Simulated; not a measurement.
Surface energy of the (11-20) surface of Ti3Al in its 1x1 cell (cut with top plane 2 Al + 2 Ti, bottom plane 4 Ti), outermost plane spacing 1.41 Å in the ideal cut, worked from total energies, which count from the potentials' own zero.

These are PBE (plane waves to 420 eV, PAW) values and carry that method's errors.

Set-up: 32 atoms, Al8Ti24, 10.1 Å thick at the start (thin: gaps and levels are the slab's own); mesh 8x4x1; 0.1 eV smearing; dipole correction on; all atoms relaxed; held to the start's symmetry, so lower structures may exist; no spin, no spin-orbit, no U.

| quantity | value |
|---|---|
| slab, Al8Ti24 | -64288.7505 eV |
| bulk cell, Al2Ti6, on the slab's in-plane mesh | -16075.2322 eV |
| area of one face | 46.413 Å² |

What surface energy follows, as the mean over the slab's two faces?

the slab holds N = 4 bulk cells, so E(slab) − N·E(bulk) = 12.178 eV. Divided by 2A = 92.83 Å² this is 131.2 meV/Å², and with 1 eV/Å² = 16.02 J/m², γ = 2.10 J/m².
